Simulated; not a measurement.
**What uniaxial strain ε_xx = +2.50 % does to ZrSe2**

Consider ZrSe2 in the CdI2 type structure (space group P-3m1, No. 164; a = 3.660 Å, c = 5.841 Å; layered, stacked along the Cartesian z axis; relaxed with 0.1 eV smearing). Axes: x lies along a and z along c of the hexagonal cell.

It is then changed as follows: the cell is stretched by 2.50 % along x with no lateral relaxation; the atoms relax in the strained cell.

Level of theory: PBEsol-D3(BJ) (PAW, no spin-orbit coupling). k-mesh 18×18×10 (Γ-centred); smearing 0.1 eV (Fermi–Dirac).

The volume per atom rises by 0.56 Å³ to 23.15 Å³ and the space group changes from P-3m1 (No. 164) to C2/m (No. 12). The shortest interatomic distance is still 2.655 Å and the energy rises by 4.9 meV/atom. The pressure (mean of the normal stresses, compression positive) goes from zero to -1.2 GPa and the band gap stays zero. The largest internal atomic displacement comes out as 0.024 Å and the stress (xx, yy, zz, yz, xz, xy; compression positive) comes out as (-2.7, -0.6, -0.4, 0.1, 0.0, 0.0) GPa.

Cost of the whole job for the changed cell (relaxation, final SCF and bands): roughly 6 core-minutes.

Stability against distortions was not tested. All final runs are without spin polarisation. Real ZrSe2 is a semiconductor with a larger cell: this level of theory contracts the crystal too much and closes its gap, so the changes above are those of a contracted, gapless state.
